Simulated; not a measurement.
Cubic perovskite CsCaF3

Level of theory: PBEsol (PAW).

Run with plane-wave cutoff 520 eV, 8×8×8 k mesh, Fermi–Dirac smearing 0.01 eV, scalar-relativistic PAW data made under PBE.

Cell: relaxed at this level.

For cubic perovskite CsCaF3, the equilibrium volume per atom is 18.15 Å³/atom. The bulk modulus B0 is 53.2 GPa and the band gap is 7.10 eV. The smallest direct gap on the k points sampled comes out as 7.11 eV and the lattice constant a is 4.493 Å. The pressure derivative B′ of the bulk modulus is 4.8.

Measured, for comparison: bulk modulus 50.9 GPa (room temperature, no zero-point or thermal correction; as tabulated in Vaitheeswaran et al. (2016), arXiv:1609.00541). Computed (rounded) less measured: bulk modulus +5 %. A static lattice is as a rule a little smaller and stiffer than an uncorrected measurement, which narrows the difference in the bulk modulus and would widen misses of the other sign.

Note: the relaxation could not lower the start's symmetry, so the cell can be a saddle point above a distorted one.

Spin–orbit coupling is not included.

The computed numbers hold no vibrational or temperature effects.

It cost about 80 core-seconds (a rough figure) of CPU time.
